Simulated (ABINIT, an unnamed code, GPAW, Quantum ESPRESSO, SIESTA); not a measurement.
Mg5Zn (Cm, 6 atoms in the cell) computed with different codes at matched settings

Self-consistent single point.

```xyz
6
Lattice="5.7465 -1.5440 0.0000 5.7465 1.5440 0.0000 -1.9589 0.0000 7.0070" Properties=species:S:1:pos:R:3 pbc="T T T"
Mg    11.4051     0.0000     0.1029
Mg     7.1302     0.0000     2.3264
Mg    -0.6051     0.0000     4.1453
Mg     2.5288     0.0000     4.6597
Mg     6.4527     0.0000     6.6611
Zn     3.9327     0.0000     1.9578
```

All programs got the same cell, k-point mesh and kind of occupations (in the unnamed code's words: kpoints.mp_grid.grid = 5 5 3; scf.occupations.method = fermi_dirac; scf.occupations.width = 0.0073 Ry); potentials, basis and cutoffs are each program's usual ones.

```
code                                                                                                                                 model  pressure (GPa)  largest force (eV/Å)  k-points       cutoff
----------------  ------------------------------------------------------------------------------------------------------------------------  --------------  --------------------  --------  -----------
ABINIT                                                                                                  LDA (PW92), PAW (JTH v2.0 LDA PAW)           -1.79                 0.104        24        30 Ha
GPAW                                                                         LDA (Perdew-Wang 92), GPAW PAW datasets LDA (gpaw-data 1.0.1)           -1.82                 0.104        24       800 eV
SIESTA            LDA PW92, numerical atomic orbitals DZP, PseudoDojo LDA standard norm-conserving potentials (rewritten from UPF to PSML)           -1.31                 0.091        38  grid 400 Ry
Quantum ESPRESSO                                                                       LDA (PZ), GBRV 1.5 ultrasoft (LDA) pseudopotentials           -1.98                 0.103        24        50 Ry
unnamed                                                                                                LDA (PW92), PAW files made with PBE           -1.82                 0.104        24      default
```

Size of the force on each atom (eV/Å): Sizes of forces hide their directions.

```csv
code,Mg1,Mg2,Mg3,Mg4,Mg5,Zn6
ABINIT,0.100,0.070,0.104,0.022,0.052,0.013
GPAW,0.099,0.069,0.104,0.024,0.050,0.015
SIESTA,0.091,0.075,0.028,0.042,0.069,0.019
Quantum ESPRESSO,0.097,0.069,0.103,0.024,0.049,0.015
unnamed code,0.098,0.069,0.104,0.024,0.050,0.015
```

The spread over the programs that give each value: pressure within 0.67 GPa; largest force within 0.013 eV/Å.

The starting cell comes from a database of computed structures (which also holds hypothetical and non-ambient phases and stackings), without a prior relaxation at this level. On the unnamed code's run: Without a gap this mesh is coarse (it stands for a supercell whose shortest vector is 15 Å).

Why do the programs differ, and what cannot be compared?

Differences of this kind can come from the potentials, where these differ, and from what each basis and cutoff leave unconverged. The valence holds different numbers of electrons (ABINIT 62, GPAW 62, SIESTA 70, Quantum ESPRESSO 70, the unnamed code 62). The zero of total energies and Fermi levels follows the potentials and each program's conventions, so they are not compared here. SIESTA uses small atom-centred bases, whose incompleteness enters pressures, forces and empty levels differently from a plane-wave cutoff. The unnamed code's pressure is given at a fixed set of plane waves, as the other plane-wave codes print theirs. The unnamed code's smearing width was typed in Ry to four decimals, so it matches the others to a few per cent. The same LDA comes in different parametrisations, which differ slightly. The programs reduce the same mesh by symmetry to different extents, which changes the work and not the result. In the force vectors, SIESTA (by 0.082) lies more than 0.08 eV/Å from the median of the plane-wave programs.

The shared mesh is coarse (it stands for a supercell whose shortest vector is 15 Å), so the values are not converged in it.

Left out of this page: CP2K (unsound by tests on forces, stress, charge or solver warnings); FLEUR (with a known weakness of the program).

Keys are those of the unnamed code.
